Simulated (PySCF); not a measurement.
PySCF 2.14.0, WB97X/def2-svp, df: Pd(Br)(OH)(en) ([OH][Pd]1([Br])<-[NH2]CC[NH2]->1), 16 atoms. The geometry is a generated start, not checked to be a minimum at this level.

| Quantity | Result |
|---|---|
| task | energy |
| method | wb97x |
| basis | def2-svp |
| two-electron scheme | density fitting |
| mol.max_memory | 3000 MB |
| mf.max_cycle | 100 |
| mf.init_guess | minao (default) |
| mf.DIIS | CDIIS (default) |
| mf.diis_space | 8 (default) |
| mf.conv_tol | 1e-09 (default) |
| mf.grids.level | 3 (default) |
| effective core potentials | those of the basis set, past Kr |
| basis functions | 178 |
| grid points | 200992 |

```xyz
16

Pd    -1.4099     0.4425     0.0489
Br    -3.5380    -0.5142     0.2316
O     -2.0945     2.2925     0.0662
H     -3.0560     2.2718     0.1406
C      1.0650    -1.1817    -0.3720
C      1.5234     0.1287     0.2848
N      0.6074     1.2040    -0.0912
N     -0.3167    -1.4705     0.0263
H      1.7554    -1.9918    -0.0953
H      1.0915    -1.0668    -1.4616
H      2.5609     0.3418    -0.0101
H      1.4910     0.0126     1.3743
H      0.7478     1.5092    -1.0545
H      0.6763     2.0215     0.5127
H     -0.3547    -1.8344     0.9802
H     -0.7491    -2.1652    -0.5810
```

Charge 0 and multiplicity 1 are set for this test and not shown to be the ground state.

One run each on 2 threads, 1 BLAS thread. Values of level_shift (Hartree) tried: 0 (default), 0.1, 0.3, 1.

**Question.** Which value of level_shift (Hartree) needs the fewest Fock builds, and what happens away from it?

**Answer.** Fewest Fock builds, within one of each other: 0 (default) with 19, 0.1 with 20. The count rises to 36 at 1. All converge to one solution.

```
level_shift (Hartree)  Fock builds            end
---------------------  -----------  -------------
0 (default)                     19  same solution
0.1                             20  same solution
0.3                             26  same solution
1                               36  same solution
```
